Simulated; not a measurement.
Results of dielectric-dependent PBEsol hybrid (plane waves, PAW) for cubic perovskite CsPbF₃.

Numerical settings: plane-wave cutoff 460 eV, 6×6×6 k mesh, Fermi–Dirac smearing 0.01 eV, scalar-relativistic PAW data made under PBE.

Cell (measured lattice):

```cif
data_CsF3Pb
_chemical_formula_sum 'Cs1 F3 Pb1'
_space_group_name_H-M_alt 'Pm-3m'
_space_group_IT_number 221
_space_group_name_Hall '-P 4 2 3'
_cell_length_a 4.77480
_cell_length_b 4.77480
_cell_length_c 4.77480
_cell_angle_alpha 90.000
_cell_angle_beta 90.000
_cell_angle_gamma 90.000
loop_
_atom_site_label
_atom_site_type_symbol
_atom_site_symmetry_multiplicity
_atom_site_Wyckoff_symbol
_atom_site_fract_x
_atom_site_fract_y
_atom_site_fract_z
_atom_site_occupancy
Cs1 Cs 1 b 0.50000 0.50000 0.50000 1
F1 F 3 d 0.00000 0.00000 0.50000 1
Pb1 Pb 1 a 0.00000 0.00000 0.00000 1
```

Task: Estimate the band gap and direct gap at Γ that the calculation returns.

Result: 
- band gap: 4.70 eV (on the SCF k mesh)
- direct gap at Γ: 11.62 eV

Note: cell and atoms aren't relaxed at this level (pressure 0.6 GPa).

Spin–orbit coupling is not included; with these elements it can move the gap by several tenths of an eV or more.

Computed values are for the static lattice.

Computing time: very roughly 7 core-minutes.
